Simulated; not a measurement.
# A computed series for BN: response to strain

The reference is BN in the zinc blende structure (space group F-43m, No. 216; a = 3.606 Å). Axes: x, y, z lie along the cube axes.

Strains are applied to the cell and any free atomic positions relax; under biaxial strain the out-of-plane vector relaxes too.

Level of theory: Kohn–Sham DFT with the PBEsol functional, run with PAW and 420 eV plane waves, no SOC.

Notes on the quantities. pressure: mean of the normal stresses, compression positive.

```json
[
 {"change": "base", "smallest direct gap": "8.81 eV", "pressure": "-0.01 GPa", "gap character": "indirect, Γ → X", "volume per atom": "5.86 Å³"},
 {"change": "biaxial strain +1.78 %, plane normal [001], relaxed out of plane", "smallest direct gap": "[?]", "pressure": "[?]", "gap character": "indirect, Γ → M", "volume per atom": "[?]"},
 {"change": "biaxial strain +1.84 %, plane normal [001], relaxed out of plane", "smallest direct gap": "8.39 eV", "pressure": "-10.23 GPa", "gap character": "indirect, Γ → M", "volume per atom": "6.03 Å³"},
 {"change": "isotropic strain −2.79 %", "smallest direct gap": "9.21 eV", "pressure": "38.19 GPa", "gap character": "indirect, Γ → X", "volume per atom": "5.38 Å³"}
]
```

Task: Complete the table.

Result: 
- biaxial strain +1.78 %, plane normal [001], relaxed out of plane, smallest direct gap: 8.40 eV
- biaxial strain +1.78 %, plane normal [001], relaxed out of plane, pressure: -9.91 GPa
- biaxial strain +1.78 %, plane normal [001], relaxed out of plane, volume per atom: 6.02 Å³

No phonon test of stability was made. Labels are those of the standard path for the cell's own space group.
